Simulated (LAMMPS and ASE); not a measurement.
Interatomic potentials scored against PBE on 6 thermal frames of Ga (alpha), 32 atoms, from CHGNet MD at 210 K and 0 GPa (started from the crystal; by its diffusion the run was liquid).

Reference: DFT, PBE, plane waves, the unnamed code's default PAW set, run with the unnamed code at one k-point, whose own sampling error enters the misses (most for metals); rms force 0.37 eV/Å, static pressure -0.2 GPa, which carries the basis error of a finite cutoff. Potentials ran in LAMMPS and ASE. The frames were drawn by MD with CHGNet 0.3.0, so they lie where that potential goes, which can favour it. The MPtrj networks were trained on PBE and PBE+U, and their training set holds relaxations of crystals, many of these compositions among them. Potentials trained on another functional, or fitted to measurement, also carry the gap between that and the reference.

- bond-order GaAs.bop.table: classical MD, LAMMPS pair style bop, file GaAs.bop.table (outside the ground it was made for)
- fitted Lennard-Jones: Lennard-Jones 12-6 pair potential, with sigma and epsilon fitted to these very forces
- SevenNet-0: SevenNet-0, trained on MPtrj
- SevenNet-l3i5: SevenNet-l3i5, trained on MPtrj
- CHGNet 0.3.0: CHGNet 0.3.0, trained on MPtrj (PBE and PBE+U)
- CHGNet r2SCAN: CHGNet transfer-learned on r2SCAN data
- GaN.tersoff: classical MD, LAMMPS pair style tersoff, file GaN.tersoff (outside the ground it was made for)
- GaN.sw: classical MD, LAMMPS pair style sw, file GaN.sw (outside the ground it was made for)

| potential | force RMSE (eV/Å) | RMSE over rms force | force correlation | relative energy RMSE (meV/atom) | static pressure miss (GPa) |
|---|---|---|---|---|---|
| bond-order GaAs.bop.table | 0.58 | 1.59 | 0.70 | 21 | -5.7 |
| fitted Lennard-Jones | 0.20 | 0.55 | 0.84 | 8.9 | +2.0 |
| SevenNet-0 | 0.18 | 0.49 | … | 6.3 | -0.9 |
| SevenNet-l3i5 | 0.17 | 0.48 | 0.89 | 7.9 | … |
| CHGNet 0.3.0 | 0.28 | 0.76 | 0.84 | 8.0 | -0.5 |
| CHGNet r2SCAN | 0.39 | 1.07 | -0.14 | 12 | -2.1 |
| GaN.tersoff | 2.2 | 5.90 | 0.25 | 80 | … |
| GaN.sw | 0.77 | 2.12 | … | 34 | -16.0 |

Question: Some entries are withheld; supply them.

Answer: 
- SevenNet-l3i5, static pressure miss (GPa): -1.2
- GaN.sw, force correlation: -0.34
- GaN.tersoff, static pressure miss (GPa): -28.9
- SevenNet-0, force correlation: 0.89
